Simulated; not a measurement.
The parent structure is SnTe in the rock salt structure (space group Fm-3m, No. 225).

```yaml
crystal:
  lattice:
    - [0.00000, 3.18483, 3.18483]
    - [3.18483, 0.00000, 3.18483]
    - [3.18483, 3.18483, 0.00000]
  atoms:
    - { symbol: Sn, position: [0.00000, 0.00000, 0.00000] }
    - { symbol: Te, position: [0.50000, 0.50000, 0.50000] }
```

Cartesian axes are those of the cell as printed.

Calculations: r2SCAN, scalar-relativistic without spin-orbit coupling.

Strains are applied to the cell and any free atomic positions relax; under biaxial strain the out-of-plane vector relaxes too.

One change was made to it. Results:

The band gap becomes zero (base: 0.13 eV); the pressure (mean of the normal stresses, compression positive) goes from zero to 0.2 GPa; the energy is nearly the same.

### Question
Name the change that was made.
(A) biaxial strain −1.67 %, plane normal [111], relaxed out of plane
(B) biaxial strain −2.50 %, plane normal [111], relaxed out of plane
(C) biaxial strain −0.42 %, plane normal [111], relaxed out of plane

### Answer
C, biaxial strain −0.42 %, plane normal [111], relaxed out of plane. For comparison, the band gap in the other runs: biaxial strain −2.50 %, plane normal [111], relaxed out of plane gives zero; biaxial strain −1.67 %, plane normal [111], relaxed out of plane gives zero.

With Te present, leaving out spin-orbit coupling can change the band edges. No phonon test of stability was made. The final runs are not spin-polarised. Gaps under 0.05 eV, about the width of the smearing, are given as zero. A zero or small gap of SnTe can be the functional's error rather than a property of the material.
